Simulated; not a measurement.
# Defect calculation: F on the O site in beta Ga2O3

Method: PBE, PAW (plane waves to 420 eV). The supercell holds 120 host sites (1×3×2 repeats of a cell of 20 atoms), with a 2×2×2 shifted k-point sampling for the final energies. Site at the start: the O(3) site. Charged cells carry a point-charge image correction with potential alignment at far atoms. Dielectric constants: PBE linear response of the host. Host gap at this level: 2.01 eV. Finite-size and sampling errors can reach tenths of an eV here. The semilocal functional narrows the gap, so deep levels can fall outside it. Spin–orbit coupling is left out. Each state is the lowest found from its start.

Charges with a result: +1, 0, −1. Others weren't obtained, and one of them could lie lower, also by skipping a charge.

```tsv
charge	moment (μB)	point group	largest move off a lattice site (Å)	image correction with alignment (eV)
+1	not spin-polarised	Cs	0.27	0.14
0*	quenched	Cs	0.26	–
−1*	not spin-polarised	Cs	0.26	–
```

* At this level the carrier isn't localised at the defect: at charge 0 electrons occupy the conduction band; at charge −1 electrons occupy the conduction band. Such a state is shallow or no state of the defect, and this cell gives it no level.

Point groups are those of the whole cell at tolerances of 0.03 and 0.1 Å ("near" where only the looser one holds); none is given for unsettled states.

Starting moments that weren't kept: charge 0 began with 1 μB and ended with 0.0.

Flagged in the runs: a doubtful potential alignment, a host whose relaxation on this sampling wasn't shown to rest.
